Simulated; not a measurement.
**PBE against PBEsol: hypothetical CsCl type InP, uniaxial stress, 0.5 GPa compression along z**

The parent structure is InP in the CsCl type structure (space group Pm-3m, No. 221; a = 3.449 Å; a hypothetical phase, not in the database extracts checked; relaxed with 0.1 eV smearing). Axes: x, y, z lie along the cube axes.

(Cell as relaxed with PBE.)

Levels (PAW): PBE (420 eV, without spin-orbit coupling); PBEsol (420 eV, no spin-orbit coupling).

Each level relaxes its own structure.

| base | PBE | PBEsol |
|---|---|---|
| volume per atom | 20.52 Å³ | 19.44 Å³ |
| lattice parameter a | 3.449 Å | 3.388 Å |
| band gap | zero | zero |

It is then changed as follows: uniaxial stress, 0.5 GPa compression along z, with the cell and atoms free to relax against it.

```tsv
quantity	PBE	PBEsol
energy relative to the base (free energy F)	-2.8 meV/atom	(withheld)
volume per atom	20.58 Å³	(withheld)
band gap	zero	(withheld)
```

Q: What does PBEsol give?

A: 
- energy relative to the base (free energy F), PBEsol: -1.9 meV/atom
- volume per atom, PBEsol: 19.51 Å³
- band gap, PBEsol: zero

PBE's energy relative to the base lies 0.9 meV/atom below PBEsol's; PBE's volume per atom lies 1.07 Å³ above PBEsol's (5.5 %); the two agree on the band gap. Neither level is exact; PBEsol is the comparison here, not a measurement.

This is no small elastic response, which would raise the energy. At both levels the cubic parent lies above a tetragonal cell, and under the load it goes over to one (PBE: from 3.449 Å to 3.118 Å along z and 3.633 Å along x and y). The energies and volumes are those of this large distortion. Stability against other distortions was not tested. All final runs are without spin polarisation.
